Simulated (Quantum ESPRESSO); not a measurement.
## Several settings converged on Cl (Cm, 4 atoms in the cell)

```xyz
4
Lattice="2.2467 -3.1294 0.0000 2.2467 3.1294 0.0000 0.0000 0.0000 8.2848" Properties=species:S:1:pos:R:3 pbc="T T T"
Cl     3.9407     0.0000     7.4814
Cl     2.7994     0.0000     3.2891
Cl     1.6940     0.0000     4.9957
Cl     0.5527     0.0000     0.8533
```

Base method: PBEsol, GBRV 1.5 ultrasoft (PBESOL) pseudopotentials (plane waves; Quantum ESPRESSO 7.5).

Base settings: ecutwfc = 40 Ry; ecutrho = 200 Ry; occupations = smearing; smearing = fermi-dirac; degauss = 0.000734986 Ry; potentials = {Cl: cl_pbesol_v1.4.uspp.F.UPF}; K_POINTS = automatic 3 3 1 0 0 0; conv_thr = 1e-10 Ry; mixing_beta = 0.4.

The count of work is k-points × plane waves × bands × iterations; it is no time. Core times come from one kind of shared machine, to one figure; runs under 30 s give none.

**The cutoff for other potential files**

Level: DFT, PBEsol, plane waves, PseudoDojo standard norm-conserving (PBESOL) pseudopotentials.

In this ladder: ecutrho = default; pseudopotentials = {Cl: Cl.upf}.

The second cell is the first with its lattice scaled by 0.98.

The mesh stays at the base's, so the ladder's end is converged at best in this setting alone.

Only quantities that move along the ladder and can be compared are tabulated; the gap is left out on so coarse a mesh.

| ecutwfc | free energy less the last step's (meV/atom) | energy of the compressed cell less the first (meV/atom) | pressure (GPa) | largest difference of a force vector from the last step's (eV/Å) | count of work / last |
|---|---|---|---|---|---|
| 27 Ry | 373.64 | -4.90 | -7.54 | 0.013 | 0.11 |
| 33 Ry | 121.56 | -1.02 | -3.72 | 0.032 | 0.16 |
| 42 Ry | 19.38 | -0.93 | -1.55 | 0.013 | 0.23 |
| 51 Ry | 2.72 | -1.26 | -1.05 | 0.001 | 0.30 |
| 60 Ry | 0.40 | -1.26 | -0.95 | 0.001 | 0.39 |
| 72 Ry | 0.15 | -1.26 | -0.94 | 0.000 | 0.51 |
| 90 Ry | 0.06 | -1.26 | -0.94 | 0.000 | 0.71 |
| 120 Ry | 0.00 | -1.27 | -0.94 | 0.000 | 1.0 |

Coarsest ecutwfc that holds the pressure within 0.2 GPa of the last step, with all finer ones: 51 Ry, at 0.30 of the last step's count of work; the step before is off by 0.61 GPa.

Coarsest ecutwfc that holds the forces within 0.005 eV/Å of the last step, with all finer ones: 51 Ry, at 0.30 of the last step's count of work; the step before is off by 0.013 eV/Å.

Coarsest ecutwfc that holds the energy of the compressed cell less the first within 1 meV/atom of the last step, with all finer ones: 33 Ry, at 0.16 of the last step's count of work; the step before is off by 3.6 meV/atom.

The energy difference between the two cells stays within 1 meV/atom of the last step's from 33 Ry on, the total only from 60 Ry on: much of the error is common to both cells and cancels.

At the lowest cutoff the pressure lies 6.6 GPa under the last step's, the usual sign of Pulay stress in an incomplete plane-wave basis.

**The relaxed cell against the cutoff**

On Cl (Cmce, 4 atoms in the cell): atoms on their sites.

In this ladder: calculation = vc-relax; tprnfor = default; tstress = default. Moved along: ecutrho.

The mesh stays at the base's, so the ladder's end is converged at best in this setting alone.

Only quantities that move along the ladder and can be compared are tabulated; the gap is left out on so coarse a mesh.

```csv
ecutwfc,relaxed volume (Å³/atom),relaxation steps,core time / last (rough)
20 Ry,21.255,20,0.05
24 Ry,22.352,25,0.1
28 Ry,23.317,26,0.1
34 Ry,24.400,25,0.3
40 Ry,25.209,32,0.3
48 Ry,25.593,33,0.5
60 Ry,25.584,33,0.8
80 Ry,25.649,33,1
```

Coarsest ecutwfc that holds the relaxed volume within 0.128 Å³/atom: not settled: the last two steps still differ by 0.066 Å³/atom, over half the tolerance, so the ladder does not show it.

At the lowest cutoff the cell relaxes to a volume 17 % smaller than at the highest.

On the base run: the starting cell has typed, rounded lattice constants, without a prior relaxation at this level. Its lattice was rescaled by up to half a per cent. One atom was moved a little off its site on purpose. The mesh is very coarse (it stands for a supercell whose shortest vector is 8 Å): a converged loop gives no converged values here.
